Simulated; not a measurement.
Consider a (11-20) superlattice of 7 layers of ZnSe and 7 of CdSe (both in the wurtzite type), in-plane lattice that of CdSe; the cell holds Zn14Se28Cd14 (ZnSe held in this type, which need not be the stable form). Offsets are the edge of CdSe less that of ZnSe.

Calculation: PBE (plane waves to 420 eV, PAW). Scalar-relativistic, without spin–orbit coupling; PBE gaps are too small against experiment. Its k-point mesh 3×4×1, Fermi–Dirac width 0.01 eV.

Q: Predict its period, gap and band alignment.

A: period: 28.85 Å
in-plane lattice vector: 7.591 Å
strain of bulk ZnSe held on this lattice, in plane and along the normal: +8.28 and +7.64 %, then -4.22 %
PBE gap of the superlattice over the mesh and listed points off it: 0.42 eV
valence offset, CdSe less ZnSe (PBE): -0.25 eV
